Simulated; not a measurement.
Start of a relaxation of cubic perovskite KTaO3, (001) cell, strained to SrTiO3 -3.0% (untilted and non-polar, as the cell's symmetry holds it, where a distortion can lie lower; held in plane at the lattice of SrTiO3 strained by -3 %):

```
CELL_PARAMETERS angstrom
      3.81838     0.00000     0.00000
      0.00000     3.81838     0.00000
      0.00000     0.00000     4.17200
ATOMIC_POSITIONS crystal
  K  0.00000 0.00000 0.00000
  O  0.50000 0.50000 0.00000
  Ta 0.50000 0.50000 0.50000
  O  0.50000 0.00000 0.50000
  O  0.00000 0.50000 0.50000
```

These are PBE (plane waves to 420 eV, PAW) values and carry that method's errors. Spin–orbit coupling is left out; the runs are not spin-polarised. Its k-point mesh 8×8×8, Fermi–Dirac width 0.01 eV.

Held fixed: cell quantities a, b, angles; free forces relaxed under 0.01 eV/Å.

**Question.** What does it relax into, and how much energy is released?

**Answer.** The energy falls by 0.017 eV, and the end has space group P4/mmm, which the start had and the run cannot lower.

```
CELL_PARAMETERS angstrom
      3.81838     0.00000     0.00000
      0.00000     3.81838     0.00000
      0.00000     0.00000     4.10925
ATOMIC_POSITIONS crystal
  K  0.00000 0.00000 0.00000
  O  0.50000 0.50000 0.00000
  Ta 0.50000 0.50000 0.50000
  O  0.50000 0.00000 0.50000
  O  0.00000 0.50000 0.50000
```
